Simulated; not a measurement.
Consider the reaction energy. Reaction: Mg (hcp) + 6 Li (bcc) + 4 F2 (gas) → Li6MgF8 (Fm-3m). A negative value means that the right-hand side lies lower.

Li6MgF8 (Fm-3m), 60 atoms in the cell, a perfect crystal in a cubic cell with a = 8.287 Å; this is a cell from a database of computed structures that this text hasn't matched to a measured one, k-point mesh 3×3×3 on the run's own vectors.

Mg (hcp, P6₃/mmc), 2 atoms in the cell, k-point mesh 24×24×12 on the run's own vectors. Conventional cell: a = 3.195 Å, b = 3.195 Å, c = 5.197 Å, α = 90.00°, β = 90.00°, γ = 120.00°.

Li (bcc, Im-3m), 1 atom in the cell, k-point mesh 24×24×24 on the run's own vectors. Conventional cell: a = b = c = 3.439 Å, α = β = γ = 90.00°.

An isolated F2 molecule (singlet) in a box of 11 × 11 × 13 Å.

All numbers come from an electronic-structure code, plane waves with PAW, the program's default PAW set, cutoff 420 eV. The structures are at rest with PBE; other levels are single points on them. HSE06 runs on coarser k-point meshes, mended by the PBE difference between the two meshes. Some cells are metallic or hold partly filled levels, where a hybrid on a coarse mesh is less sure. Neutral cells; Fermi-Dirac smearing of at most 0.10 eV in the solids, energies taken to zero width. The lattices are those relaxed with PBE, so at other levels the solids can be strained, which adds to the spread. A dispersion term (D3(BJ), or D4 for r2SCAN) was computed beside these levels and is taken off wherever the name lacks it. Nuclei at rest; no vibrational terms. No structure search was made; lower ones may exist.

Question: What is the computed value (PBE)?

Answer: -45.40 eV, for Mg (hcp) + 6 Li (bcc) + 4 F2 (gas) → Li6MgF8 (Fm-3m).

Question: How does the value move with the functional?

Answer: 
```tsv
Functional	value (eV)	less PBE
HSE06	-47.35	-1.95
```

The levels span 1.95 eV, from HSE06 (-47.35) to PBE (-45.40).
